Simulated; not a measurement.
System: antifluorite Rb2S. Method: G0W0@PBE0 (plane waves, hard PAW, contour deformation, complete-basis limit).

Numerical settings: largest k mesh 6×6×6 (not extrapolated in the mesh).

Cell (measured lattice):

```xyz
3
Lattice="0.0000 3.8249 3.8249 3.8249 0.0000 3.8249 3.8249 3.8249 0.0000" Properties=species:S:1:pos:R:3 pbc="T T T"
Rb     1.9124     1.9124     1.9124
Rb     5.7374     5.7374     5.7374
S      0.0000     0.0000     0.0000
```

Task: What does this level give for the band gap?

Result: 
- band gap: 4.46 eV

Note: GW on a hybrid start was not checked against another program; cell and atoms aren't relaxed at this level; the gap holds a correction of +0.21 eV to the complete basis.

Spin–orbit coupling is not included.

Static lattice: no zero-point or thermal effects.

Cost on a shared machine: about 5 core-hours (a rough figure).
